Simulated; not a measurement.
## A computed series for HfZrFe4: element substitutions

The reference is HfZrFe₄ (space group F-43m, No. 216; ferromagnetic; a cell from a computed database, its experimental status unchecked).

```xyz
6
Lattice="0.0000 3.4506 3.4506 3.4506 0.0000 3.4506 3.4506 3.4506 0.0000" Properties=species:S:1:pos:R:3 pbc="T T T"
Zr     5.1758     5.1758     5.1758
Hf     0.0000     0.0000     0.0000
Fe     2.5865     4.3147     4.3147
Fe     2.5865     2.5865     2.5865
Fe     4.3147     4.3147     2.5865
Fe     4.3147     2.5865     4.3147
```

Each row replaces one element on all its sites; cell and atoms are relaxed.

Computed with PBEsol, PAW, 420 eV (no spin-orbit coupling).

```
variant  shortest interatomic distance      density
-------  -----------------------------  -----------
base                           2.436 Å   9.97 g/cm³
Fe → Pt                        2.623 Å  17.07 g/cm³
Fe → Be                        2.364 Å   6.74 g/cm³
Fe → Cr                        2.484 Å   9.14 g/cm³
```

Other magnetic orders, which the real material may have, were not ruled out. Stability against distortions was not tested. As relaxed here, HfZrPt4, HfZrBe4 and HfZrCr4 are hypothetical phases, not in the database extracts checked. Starting moments died away, wholly or in part, for Fe → Cr; another magnetic solution may exist. Spin-polarised in the final run: base; the other runs are not. HfZrBe4 has a high density of states at the Fermi level and may be magnetic at this level.
